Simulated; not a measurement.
# CdO in the rock salt structure (space group Fm-3m, No. 225)

```xyz
2
Lattice="0.0000 2.3531 2.3531 2.3531 0.0000 2.3531 2.3531 2.3531 0.0000" Properties=species:S:1:pos:R:3 pbc="T T T"
O      0.0000     0.0000     0.0000
Cd     2.3531     2.3531     2.3531
```

Calculations: r2SCAN (plane waves to 500 eV, PAW, no SOC). k-mesh 12×12×12 (Γ-centred); smearing 0.05 eV (Fermi–Dirac).

| Item | Value |
|---|---|
| Volume per atom | 13.03 Å³ |
| Density | 8.18 g/cm³ |
| Band gap | 0.10 eV (uncertain: the edges found on the path are not clean extrema) |
| Total energy | -4418.338 eV/atom (σ→0; compares only within this code and set-up) |

Whether these cells are dynamically stable was not tested. A zero or small gap of CdO can be the functional's error rather than a property of the material.

The program is a quantum-chemistry and plane-wave code.
